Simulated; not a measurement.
Input and output of a self-consistent single point for LaAlH₆ (R-3m, 8 atoms in the cell) (unnamed code).

Computed with PBEsol with spin-orbit coupling, PAW files made with PBE (plane waves; the unnamed code).

```
LaAlH6
1.0
    3.27429     1.89041     2.10762
   -3.27429     1.89041     2.10762
    0.00000    -3.78082     2.10762
La Al H
1 1 6
Direct
  0.50000   0.50000   0.50000
  0.00000   0.00000   0.00000
  0.93995   0.29183   0.29183
  0.06005   0.70817   0.70817
  0.29183   0.93995   0.29183
  0.70817   0.06005   0.70817
  0.29183   0.29183   0.93995
  0.70817   0.70817   0.06005
```

Reference input (self-consistent single point, DFT, PBEsol, plane waves, PAW files made with PBE): kpoints.mp_grid.grid = 6 6 6; hamiltonian.xc = pbesol; hamiltonian.pseudopotentials = {kind: paw} (an earlier, softer set of the program's PAW files); scf.occupations.method = fixed. This run's input differs from it in these lines:

Unnamed-code input:
```diff
@@ -21,3 +21,6 @@
     paw: { folder: ./paw }
-    kind: paw
+    kind: paw_fr
+magnetization:
+  noncollinear: true
+  spin_orbit: true
 scf:
```

The program printed (abridged):

```
SCF iter   1: F=—  HF=-6789.055539 eV  |F-HF|=—  |Δ(HF+E_count)|=         —  Δρ=7.12e-2  dr2=3.42e0  dr2_m=0.00e0 (ungated)  ethr=3.10e-3  |M|=0.00e0 ∫|m|=0.00e0 μB  |m|>n=0.0e0 m-floor=0.0e0 τ_xc=0.0e0  β_m=0.30  ⟨swp⟩=4.8  Hψ=2576  notcnv=0  defer=320
all-band conjugate gradients solve this SCF's bands
preconditioner: auto → none
   [... lines left out ...]
SCF iter   7: F=—  HF=-6787.911800 eV  |F-HF|=—  |Δ(HF+E_count)|=   4.38e-6  Δρ=1.54e-5  dr2=1.30e-7  dr2_m=0.00e0 (ungated)  ethr=6.49e-8  |M|=0.00e0 ∫|m|=0.00e0 μB  |m|>n=0.0e0 m-floor=0.0e0 τ_xc=0.0e0  β_m=0.79  ⟨swp⟩=2.2  Hψ=918  notcnv=0  defer=384
SCF iter   8: F=-6787.911800 eV  HF=-6787.911800 eV  |F-HF|=5.13e-9  |Δ(HF+E_count)|=   3.98e-8  Δρ=3.16e-6  dr2=8.38e-9  dr2_m=0.00e0 (ungated)  ethr=5.00e-10  |M|=0.00e0 ∫|m|=0.00e0 μB  |m|>n=0.0e0 m-floor=0.0e0 τ_xc=0.0e0  ⟨swp⟩=12.1  Hψ=3644  notcnv=0
SCF 1 converged in 8 iterations: F = -6787.911800 eV  dr2 = 8.38e-9
Magnetization: |M| = 0.0000 μB,  M = (+0.0000, +0.0000, +0.0000) μB
Absolute magnetization: 0.0000 μB (∫|m|)
  site 0: m = (+0.0000, +0.0000, +0.0000) μB, |m| = 0.0000 μB  (R = 1.01 Å)
  site 1: m = (+0.0000, +0.0000, +0.0000) μB, |m| = 0.0000 μB  (R = 0.71 Å)
  site 2: m = (+0.0000, +0.0000, +0.0000) μB, |m| = 0.0000 μB  (R = 0.71 Å)
  site 3: m = (+0.0000, +0.0000, +0.0000) μB, |m| = 0.0000 μB  (R = 0.71 Å)
  site 4: m = (+0.0000, +0.0000, +0.0000) μB, |m| = 0.0000 μB  (R = 0.71 Å)
  site 5: m = (+0.0000, +0.0000, +0.0000) μB, |m| = 0.0000 μB  (R = 0.71 Å)
  site 6: m = (+0.0000, +0.0000, +0.0000) μB, |m| = 0.0000 μB  (R = 0.71 Å)
  site 7: m = (+0.0000, +0.0000, +0.0000) μB, |m| = 0.0000 μB  (R = 0.71 Å)
Free energy (F): -6787.911800 eV
   [... lines left out ...]
Fermi energy:    5.146133 eV
   [... lines left out ...]
  atom   8  H      0.00000000    -0.13495255    -0.13840055
--- Stress (GPa, compression-positive) ---
       -2.255174       0.000000       0.000000
        0.000000      -2.255174      -0.000000
        0.000000      -0.000000      -2.511401
  P = ⅓ Tr σ = -2.3406 GPa (-23.406 kbar)
  The stress holds the Pulay correction. Without it, at fixed plane waves, as pw.x and ABINIT print it: P = -2.4620 GPa
```

The run converged in 8 iterations. Against the reference run the pressure moves little (-2.33 to -2.34 GPa), the largest force stays at 0.193 eV/Å and the gap on the mesh moves little (2.286 to 2.284 eV).

The starting cell comes from a database of computed structures (which also holds hypothetical and non-ambient phases and stackings), without a prior relaxation at this level. Its lattice was rescaled by a random factor within 2.5 % of one. The unnamed code's pressure includes its estimate of the finite-basis (Pulay) stress.
